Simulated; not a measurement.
Subject: the formation energy of TaC (rock salt, Fm-3m) from the elements. Reaction: C (graphite) + Ta (bcc) → TaC (rock salt). The sign is products less reactants. The value is per atom of the solid.

TaC (rock salt, Fm-3m), 2 atoms in the cell, k-point mesh 14×14×14 on the run's own vectors.
TaC is taken in the cubic space group Fm-3m (No. 225), the rock salt structure, Pearson symbol cF8. Lattice parameters: a = b = c = 4.445 Å, α = β = γ = 90.00°. Ta on 4a has 6 C at 2.222 Å and 12 Ta at 3.143 Å. C on 4b has 6 Ta at 2.222 Å (octahedral). (Neighbours: up to the widest gap in distance over summed covalent radii, below 1.35, at either atom; cation-cation and far metal-metal contacts left out.)
(The calculation used a cell of 2 atoms; values per cell refer to that cell.)

C (graphite, P6₃/mmc), 4 atoms in the cell, k-point mesh 18×18×6 on the run's own vectors. Conventional cell: a = 2.4650 Å, b = 2.4650 Å, c = 6.7411 Å, α = 90.00°, β = 90.00°, γ = 120.00°.

Ta (bcc, Im-3m), 1 atom in the cell, k-point mesh 26×26×26 on the run's own vectors. Conventional cell: a = 3.2870 Å, b = 3.2870 Å, c = 3.2870 Å, α = 90.00°, β = 90.00°, γ = 90.00°.

All numbers come from an electronic-structure code, plane waves with PAW, its PAW set soft_1, cutoff 420 eV, 500 eV for r2SCAN. The structures are at rest with PBE+D3(BJ); other levels are single points on them. Neutral cells; Fermi-Dirac smearing of at most 0.10 eV in the solids, energies taken to zero width. The lattices are those relaxed with PBE+D3(BJ), so at other levels the solids can be strained, which adds to the spread. A dispersion term (D3(BJ), or D4 for r2SCAN) was computed beside these levels and is taken off wherever the name lacks it. Static lattices, no vibrational contributions. The runs are scalar-relativistic, without spin-orbit coupling.

Problem. What is the computed value (PBE)?

Solution. -0.60 eV/atom, for C (graphite) + Ta (bcc) → TaC (rock salt).

Problem. What do the other levels give, and how wide is the spread?

Solution. 
```tsv
Method	value (eV/atom)	less PBE
PBE+D3(BJ)	-0.65	-0.05
r2SCAN+D4	-0.71	-0.11
```

The levels span 0.11 eV/atom, from r2SCAN+D4 (-0.71) to PBE (-0.60).
